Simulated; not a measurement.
**HfO2, pressure series**

Consider HfO$_{2}$ (space group Pca2_1, No. 29; a = 5.294 Å, b = 5.069 Å, c = 5.101 Å).

Cell and atoms are relaxed at each pressure.

Computed with PBE, scalar-relativistic without spin-orbit coupling.

**Question.** Only one of these has a direct gap. Which?
A) pressure 60 GPa
B) pressure −2 GPa
C) pressure 4.2 GPa

**Answer.** A, pressure 60 GPa. Computed: pressure 4.2 GPa: indirect, Γ → k = (0.200, 0.400, 0.400) in the run's primitive reciprocal basis; pressure 60 GPa: direct at X; pressure −2 GPa: indirect, Γ → k = (0.200, 0.400, 0.400) in the run's primitive reciprocal basis

With Hf present, leaving out spin-orbit coupling can change the band edges. Load acts through the strain it causes; cell and atoms are relaxed under it. Stability against distortions was not tested. No other phases were tried under pressure. Along this pressure series the structure jumps between pressure 30 GPa and pressure 45 GPa; cells beyond that are another form of it. This is not the structure that HfO2 has at room temperature and ambient pressure. k-point labels follow each cell's own Brillouin zone.
